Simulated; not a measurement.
We look at the formation energy of YNbN3 (R3c) from the elements. Reaction: Y (hcp) + Nb (bcc) + 3/2 N2 (gas) → YNbN3 (R3c). A negative value means that the right-hand side lies lower. The value is per atom of the solid.

YNbN3 (R3c), 10 atoms in the cell; this is a structure built by hand that this text hasn't matched to a measured one; metallic (partly filled levels) with PBE; spin state with PBE: parallel moments, net moment 1.9 μB a cell, k-point mesh 8×8×8 on the run's own vectors.
```
CELL_PARAMETERS angstrom
      2.81578     1.62569     4.76863
     -2.81578     1.62569     4.76863
      0.00000    -3.25138     4.76863
ATOMIC_POSITIONS crystal
  Y  0.48135 0.48135 0.48135
  Y  0.98135 0.98135 0.98135
  Nb 0.21089 0.21089 0.21089
  Nb 0.71089 0.71089 0.71089
  N  0.03924 0.43153 0.85530
  N  0.43153 0.85530 0.03924
  N  0.85530 0.03924 0.43153
  N  0.93153 0.53924 0.35530
  N  0.35530 0.93153 0.53924
  N  0.53924 0.35530 0.93153
```

Y (hcp, P6₃/mmc), 2 atoms in the cell, k-point mesh 24×24×10 on the run's own vectors. Conventional cell: a = b = 3.652 Å, c = 5.700 Å, α = β = 90.00°, γ = 120.00°.

Nb (bcc, Im-3m), 1 atom in the cell; spin state with PBE: run without spin, k-point mesh 26×26×26 on the run's own vectors. Conventional cell: a = b = c = 3.3115 Å, α = β = γ = 90.00°.

An isolated N2 molecule (singlet) in a box of 11 × 11 × 13 Å.

Computed with an electronic-structure code (plane waves, PAW), the program's default PAW set, cutoff 420 eV. The structures are at rest with PBE. Neutral cells; Fermi-Dirac smearing of at most 0.10 eV in the solids, energies taken to zero width. A dispersion term (D3(BJ), or D4 for r2SCAN) was computed beside these levels and is taken off wherever the name lacks it. No zero-point or thermal terms. The structures are the rest points that the relaxations reached, not proven lowest. No Hubbard U is applied. No search over spin orders was made beyond those shown. Where moments are parallel, another order may lie lower.

Problem. Predict the value from PBE.

Solution. -0.90 eV/atom, for Y (hcp) + Nb (bcc) + 3/2 N2 (gas) → YNbN3 (R3c).

The program is an electronic-structure code.
